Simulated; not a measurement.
Consider TiAl (space group P4/mmm, No. 123; a = 2.824 Å, c = 4.075 Å; relaxed with 0.1 eV smearing). Axes: x, y, z lie along a, b, c of the conventional cell.

Method: PBE, without spin-orbit coupling.

Base values:

- Pressure: 0.0 GPa

Perturbation: uniaxial strain ε_xx = +3.00 %, all other strain components held at zero, atoms relaxed at fixed cell.

What happens to the pressure?

The pressure (mean of the normal stresses, compression positive) goes from zero to -3.1 GPa.

No phonon test of stability was made. The final runs are not spin-polarised.
